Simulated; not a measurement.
Base system: Cs₃Bi (space group Fm-3m, No. 225; a = 9.511 Å; a model cell, its experimental status unchecked). Axes: x, y, z lie along the cube axes.

Level of theory: PBE (PAW; 420 eV plane waves; no SOC).

Modification: every lattice vector is shortened by 2.88 %, atoms relaxed at fixed cell.

Task: Predict the stress tensor and what it implies for the stiffness.

Result: Stress of the strained cell less that of the base (GPa, compression positive):
```
   0.90    0.00    0.00
   0.00    0.90    0.00
   0.00    0.00    0.90
```

Then B = −ΔP/(ΔV/V₀) with ΔV/V₀ = -0.0839 gives secant stiffness values (nonlinear terms included at this strain): B ≈ 11 GPa.

As a check, the harmonic strain energy −½ V₀ Δσ:ε is 13 meV/atom; the computed energy rise is 12 meV/atom.

Stability against distortions was not tested.
